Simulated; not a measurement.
## By hand: reaction energy

Subject: the reaction energy. Reaction: 3 Si (diamond) + 5 Y (hcp) → Y5Si3 (P6₃/mcm). A negative value means that the right-hand side lies lower.

Y5Si3 (P6₃/mcm), 16 atoms in the cell, a perfect crystal on its own PBE-relaxed lattice; this is a cell from a database of computed structures that this text hasn't matched to a measured one. Conventional cell: a = b = 8.452 Å, c = 6.381 Å, α = β = 90.00°, γ = 120.00°.

Method: PAW, neutral cells at 0 K with nuclei at rest, on structures from PBE. The program runs with its PAW set soft_1. Other levels take these structures. The lattices are those relaxed with PBE, so at other levels the solids can be strained, which adds to the spread. A dispersion term (D3(BJ), or D4 for r2SCAN) was computed beside these levels and is taken off wherever the name lacks it.

Total energies of the cells in eV, at zero smearing width. They compare only within one column; the weights balance every element.

| cell | atoms | weight | PBE | PBE+D3(BJ) |
|---|---|---|---|---|
| Y5Si3 (P6₃/mcm) | 16 | +1 | -42313.47850 | -42319.38740 |
| Si (diamond) | 2 | −3 | -1271.62301 | -1272.23847 |
| Y (hcp) | 2 | −5 | -7697.38458 | -7698.05300 |

PBE: (-42313.47850) − 3 × (-1271.62301) − 5 × (-7697.38458) = -11.687 eV; dividing by 2 gives -5.84 eV.

PBE+D3(BJ): (-42319.38740) − 3 × (-1272.23847) − 5 × (-7698.05300) = -12.407 eV; dividing by 2 gives -6.20 eV.

What follows from the PBE value: Per mole of the reaction as written, -5.843 eV × 96.485 = -563.8 kJ.
